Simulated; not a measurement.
A self-consistent single point of TiC (I4mm, 2 atoms in the cell) with the unnamed code.

Method of the run: PBE, harder PAW files (source: dft) (plane waves; the unnamed code).

```yaml
crystal:
  lattice:
    - [0.00000, 2.15850, 2.15850]
    - [2.15850, 0.00000, 2.15850]
    - [2.15850, 2.15850, 0.00000]
  atoms:
    - { symbol: Ti, position: [0.01158, 0.01158, 0.98842] }
    - { symbol: C, position: [0.50000, 0.50000, 0.50000] }
```

Reference input (self-consistent single point, DFT, PBE, plane waves, default PAW files): basis.ecutwfc = 420 eV; kpoints.mp_grid.grid = 13 13 13; hamiltonian.xc = pbe; hamiltonian.pseudopotentials = {kind: paw} (the program's default PAW files); scf.occupations.method = fermi_dirac; scf.occupations.width = 0.1 eV. This run's input differs from it in these lines:

Unnamed-code input:
```diff
@@ -10,3 +10,3 @@
 basis:
-  ecutwfc: 420.0
+  ecutwfc: 1640.0
 kpoints:
@@ -15,3 +15,3 @@
   xc: pbe
-  pseudopotentials: { kind: paw }
+  pseudopotentials: { kind: paw, source: dft }
 scf:
```

Log, with long lists cut:

```
SCF iter   1: F=—  HF=-2755.904289 eV  |F-HF|=—  |Δ(HF+E_count)|=         —  Δρ=2.39e-1  dr2=1.54e1  ethr=3.10e-3  ⟨swp⟩=5.6  Hψ=13382  notcnv=0
all-band conjugate gradients solve this SCF's bands
preconditioner: auto → none
SCF iter   2: F=—  HF=-2753.343187 eV  |F-HF|=—  |Δ(HF+E_count)|=    2.56e0  Δρ=1.32e-1  dr2=4.75e0  ethr=3.10e-3  ⟨swp⟩=3.3  Hψ=6251  notcnv=0
   [... lines left out ...]
SCF iter   5: F=—  HF=-2752.347399 eV  |F-HF|=—  |Δ(HF+E_count)|=   7.27e-4  Δρ=2.97e-3  dr2=1.86e-3  ethr=2.76e-5  ⟨swp⟩=2.0  Hψ=3274  notcnv=0
SCF iter   6: F=—  HF=-2752.346975 eV  |F-HF|=—  |Δ(HF+E_count)|=   4.24e-4  Δρ=9.59e-5  dr2=8.60e-7  ethr=1.16e-5  ⟨swp⟩=3.0  Hψ=4060  notcnv=0
SCF iter   7: F=—  HF=-2752.347005 eV  |F-HF|=—  |Δ(HF+E_count)|=   2.99e-5  Δρ=7.75e-5  dr2=1.40e-6  ethr=6.25e-10  ⟨swp⟩=7.4  Hψ=13127  notcnv=0
SCF iter   8: F=-2752.347005 eV  HF=-2752.347005 eV  |F-HF|=4.49e-8  |Δ(HF+E_count)|=   3.10e-7  Δρ=1.46e-5  dr2=5.10e-8  ethr=6.25e-10  ⟨swp⟩=3.1  Hψ=9919  notcnv=0
SCF 1 converged in 8 iterations: F = -2752.347005 eV  dr2 = 5.10e-8
Free energy (F): -2752.347005 eV
Internal energy: -2752.337184 eV  (E = F + TS)
E sigma→0 (E₀):  -2752.342094 eV
Entropy (-TS):   -0.009821 eV (-4.910 meV/atom)
Fermi energy:    14.787711 eV
--- Forces (eV/Å), atoms counted from 1 ---
  atom   1  Ti     0.00000000     0.00000000    -0.48317282
  atom   2  C      0.00000000     0.00000000     0.48319775
--- Stress (GPa, compression-positive) ---
        2.897740       0.000000       0.000000
        0.000000       2.897740       0.000000
        0.000000       0.000000       3.631455
  P = ⅓ Tr σ = 3.1423 GPa (31.423 kbar)
  The stress holds the Pulay correction. Without it, at fixed plane waves, as pw.x and ABINIT print it: P = 3.1409 GPa
```

The run converged in 8 iterations. Against the reference run the pressure moves little (3.16 to 3.14 GPa) and the largest force hardly changes (0.482 to 0.483 eV/Å).

The starting cell has typed, rounded lattice constants, without a prior relaxation at this level. Its lattice was rescaled by up to half a per cent. One atom was moved a little off its site on purpose. Spin polarisation is off. The unnamed code's pressure includes its estimate of the finite-basis (Pulay) stress.
